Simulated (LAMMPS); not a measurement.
Simulation of Si (diamond structure), 1000 atoms, at 1010 K and 0 GPa, heated as the crystal.

Level of theory: classical MD, pair style meam, file AlSiMgCuFe.meam; code LAMMPS.

```json
{
 "state_found": "crystal; no diffusion seen in 30 ps",
 "density": "2.2319 ± 0.0002 g/cm³",
 "volume_per_atom": "20.895 ± 0.002 Å³",
 "enthalpy_per_atom": "-4.3533 ± 0.0004 eV",
 "first peak of g(r)": "2.38 Å, height 6.9",
 "coordination_number": "4.00 (counted to 3.10 Å)",
 "most common Si-Si-Si angle": "in the 3° bin centred on 109.5° (mean of all 109°)",
 "mean_frequency_of_the_velocity_spectrum": "14.3 THz",
 "cost": "very roughly 6 core-minutes"
}
```

Potential: file AlSiMgCuFe.meam of the LAMMPS distribution; its header cites Jelinek, Groh, Horstemeyer, Houze, Kim, Wagner, Moitra and Baskes, Phys Rev B, 85, 245102 (2012).

States go by the mean squared displacement: a species diffuses where it passes 1.5 Å², still rises and gives D over 1e-6 cm²/s; a crystal has left its structure where atoms lie 0.35 Å off their sites on average or a cubic box changes its shape by 3 %.

Errors shown are sampling errors alone.
